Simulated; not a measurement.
Structures of equal composition on the (100) surface of rock-salt TiN: a layer of Ru, one atom over each N; a layer of Ru, one atom over each Ti. The slabs share one bottom face, and each structure is named by its start. These are constructed structures in small cells; real faces may alloy, dewet or reconstruct in larger ones, and not all known structures of the face are among them. Slabs of about 13 Å with all that they carry, Fermi-Dirac smearing of 0.1 eV. Bottom of the slabs: a bare face, its two planes held. Relaxed from the named starts with such symmetry as they have, on meshes of like density; energies extrapolated to zero smearing; no spin-orbit coupling, no U. Spin-polarised runs, if any, are marked in brackets, and their order is one that fits the cell; the others ran without spin.

Host crystal: rock-salt TiN, a metal or without a clear band gap (PBE).

Calculation: PBE (plane waves to 420 eV, PAW).

Task: Order them by energy per 1x1 cell (lowest first) at the level PBE.

Result: a layer of Ru, one atom over each N (0.000 eV), a layer of Ru, one atom over each Ti (1.015 eV)
